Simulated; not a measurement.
A geometry from early in the relaxation of a constructed model of the (0001) surface of hcp Mg, a layer of Au in place of the second plane (bottom of the slab: a bare face, its two planes held).

```xyz
6
Lattice="3.1990 0.0000 0.0000 -1.5995 2.7704 0.0000 0.0000 0.0000 29.0000" Properties=species:S:1:pos:R:3 pbc="T T T"
Mg     1.5995     0.9235     8.0561
Mg     0.0000     1.8470    10.6457
Mg     1.5995     0.9235    13.2958
Mg     0.0000     1.8470    15.9954
Au     1.5995     0.9235    18.3351
Mg     0.0000     1.8470    20.7491
```

Set-up: 6 atoms, 12.9 Å thick at the start; mesh 13x13x1; 0.1 eV smearing; dipole correction on; one frame; held to the start's symmetry, so lower structures may exist; no spin, no spin-orbit, no U.

**Question.** Which of the free atoms feel forces over three tenths of the largest with PBE, and what are they? Held atoms (counted from 1): 1, 2.

**Answer.** 

```
atom  Fx (eV/Å)    Fy     Fz
----  ---------  ----  -----
Mg6        0.00  0.00  -0.53
Mg4        0.00  0.00   0.47
```
